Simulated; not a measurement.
Take BaTiO$_{3}$ (space group R3m, No. 160; a = 5.635 Å, c = 6.926 Å (hexagonal axes)) as the base.

Levels (PAW, earlier PAW set): PBEsol (420 eV, scalar-relativistic without spin-orbit coupling); HSE06 (420 eV, scalar-relativistic without spin-orbit coupling); PBEsol+SOC (420 eV, spin-orbit coupling included).

One geometry, relaxed with PBEsol, under each level:

| level | band gap | lowest conduction level above the VBM at special points | electron mass | hole mass | pressure |
|---|---|---|---|---|---|
| PBEsol | 2.32 eV | Γ 2.32 eV; L 2.48 eV; S₀ 3.90 eV | – | 2.3 mₑ along k, 1.2 mₑ across (at T) | 0.0 kbar |
| HSE06 | … | … | – | – | – |
| PBEsol+SOC | 2.31 eV | Γ 2.31 eV; L 2.48 eV; S₀ 3.89 eV; S₂ 3.89 eV | 0.79 mₑ along c, 1.1 mₑ across (at Γ) | 2.0 mₑ along c, 1.2 mₑ across (at H₀, which lies next to a periodic image of T) | 0.0 kbar |

Give the withheld HSE06 results.


- HSE06, band gap: 3.81 eV
- HSE06, lowest conduction level above the VBM at special points: Γ 3.81 eV; L 3.99 eV; S₀ 5.54 eV

Single points use the geometry relaxed with PBEsol. HSE06 gaps are upper bounds (no full band path). The spin-orbit shifts are approximate. Effective masses come from finite differences of ±0.01 Å⁻¹. Along k means along the line from Γ to the band edge. No phonon test of stability was made. The runs without spin-orbit coupling are not spin-polarised. This is not the structure that BaTiO3 has at room temperature and ambient pressure.
